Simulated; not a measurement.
## Carrier properties of SnSe (Pnma)

Given:

```
SnSe
1.0
   11.49101     0.00000     0.00000
    0.00000     4.17137     0.00000
    0.00000     0.00000     4.37756
Sn Se
4 4
Direct
  0.61805   0.75000   0.40624
  0.38195   0.25000   0.59376
  0.88195   0.25000   0.90624
  0.11805   0.75000   0.09376
  0.14285   0.25000   0.52281
  0.85715   0.75000   0.47719
  0.35715   0.75000   0.02281
  0.64285   0.25000   0.97719
```

All values below come from PBE+D3BJ, rigid bands (plane waves, PAW, scalar-relativistic). Condition of this run: functional PBE, cell relaxed with it. How the cell was made: cell and atoms relaxed with PBE+d3bj.

| Item | Value |
|---|---|
| band gap | 0.43 eV |
| electron conductivity mass (300 K, dilute) | 0.27 (x), 0.092 (y), 0.165 (z) mₑ |
| effective density of states N_c (300 K) | 4.7e18 cm⁻³ |
| density-of-states mass, electrons | 0.33 mₑ |
| Seebeck coefficient, n-type 1e19 cm⁻³, 300 K | -210 μV/K |
| best n-type power factor at 300 K for τ = 10 fs (best axis; densities from 1e16 to 1e21 cm⁻³ tried, whether or not they can be reached) | 36 μW/(cm·K²) at 3e20 cm⁻³ |

Rigid bands; masses and Seebeck coefficients take one relaxation time τ for all states and one kind of carrier; polarons and phonon drag are left out. Spin-orbit coupling is left out. Geometry: cell and atoms relaxed with PBE+D3(BJ).
